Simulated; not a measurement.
Base system: SrTe in the rock salt structure (space group Fm-3m, No. 225; a = 6.7190 Å). Axes: x, y, z lie along the cube axes.

Level of theory: plane-wave PAW DFT at the PBE level (unnamed code 420 eV), no spin-orbit coupling.

Modification: uniaxial strain ε_zz = −1.00 %, all other strain components held at zero; the atoms relax in the strained cell.

**Question.** Predict the stress tensor and what it implies for the stiffness.

**Answer.** Stress of the strained cell less that of the base (GPa, compression positive):
```
   0.11    0.00    0.00
   0.00    0.11    0.00
   0.00    0.00    0.80
```

Then −Δσ_ii/ε with ε = -0.0100 gives relaxed-ion elastic constants: C33 ≈ 80 GPa.

Whether these cells are dynamically stable was not tested.
